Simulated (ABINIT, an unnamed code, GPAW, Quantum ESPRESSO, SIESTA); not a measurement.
# One structure in several programs: ZnF2 (P4_2/mnm, 6 atoms in the cell)

Self-consistent single point.

```
CELL_PARAMETERS angstrom
      4.70000     0.00000     0.00000
      0.00000     4.70000     0.00000
      0.00000     0.00000     3.13000
ATOMIC_POSITIONS crystal
  Zn 0.00000 0.00000 0.00000
  Zn 0.50000 0.50000 0.50000
  F  0.30300 0.30300 0.00000
  F  0.80300 0.19700 0.50000
  F  0.19700 0.80300 0.50000
  F  0.69700 0.69700 0.00000
```

Shared settings, as the unnamed code writes them: kpoints.mp_grid.grid = 2 2 2; scf.occupations.method = fermi_dirac; scf.occupations.width = 0.01 eV. Potentials and cutoffs stand in the table.

```json
[
 {"code": "GPAW", "model": "PBE, GPAW PAW datasets PBE (gpaw-data 1.0.1)", "pressure (GPa)": "–", "largest force (eV/Å)": "0.057", "gap on the mesh (eV)": "3.516", "cutoff": "950 eV"},
 {"code": "unnamed code", "model": "PBE, default PAW files", "pressure (GPa)": "6.05", "largest force (eV/Å)": "0.063", "gap on the mesh (eV)": "3.571", "cutoff": "420 eV"},
 {"code": "Quantum ESPRESSO", "model": "PBE, PseudoDojo standard norm-conserving (PBE) pseudopotentials", "pressure (GPa)": "6.17", "largest force (eV/Å)": "0.051", "gap on the mesh (eV)": "3.715", "cutoff": "85 Ry"},
 {"code": "ABINIT", "model": "PBE, PAW (JTH v2.0 PBE PAW)", "pressure (GPa)": "5.74", "largest force (eV/Å)": "0.059", "gap on the mesh (eV)": "3.537", "cutoff": "30 Ha"},
 {"code": "SIESTA", "model": "GGA PBE, numerical atomic orbitals DZP, PseudoDojo PBE standard norm-conserving potentials (rewritten from UPF to PSML)", "pressure (GPa)": "4.98", "largest force (eV/Å)": "0.071", "gap on the mesh (eV)": "4.303", "cutoff": "grid 300 Ry"}
]
```

A dash marks a value that a program does not give, or that is left out as unsure.

Gaps are read on the mesh.

The spread over the programs that give each value: pressure within 1.19 GPa; largest force within 0.020 eV/Å; gap on the mesh within 0.787 eV.

SIESTA uses small atom-centred bases, whose incompleteness enters pressures, forces and empty levels differently from a plane-wave cutoff. The unnamed code's pressure is given at a fixed set of plane waves, as the other plane-wave codes print theirs; with its correction for the finite basis it is 6.89 GPa (the shift of 0.84 GPa shows how far the cutoff is from converged). The pressure of GPAW is left out: its cutoff lies under the one at which its stress was checked. In the pressure, SIESTA (by 1.07) lies more than 1 GPa from the median of the plane-wave programs. In the gap, Quantum ESPRESSO (by 0.162) and SIESTA (by 0.750) lie more than 0.12 eV from the median of the plane-wave programs.

On the base mesh (5 5 7) the same programs gave: the unnamed code pressure 5.53 GPa, gap on the mesh 3.576 eV; Quantum ESPRESSO pressure 5.69 GPa, gap on the mesh 3.719 eV; ABINIT pressure 5.23 GPa, gap on the mesh 3.542 eV; GPAW gap on the mesh 3.521 eV; SIESTA pressure 4.73 GPa, gap on the mesh 4.329 eV.

The values differ from the base mesh's, so the mesh still matters here: the table compares the programs at equal settings.

The starting cell has typed, rounded lattice constants, without a prior relaxation at this level.

Left out of this page: CP2K (on another mesh); FLEUR (with a known weakness of the program).

Keys are those of the unnamed code.
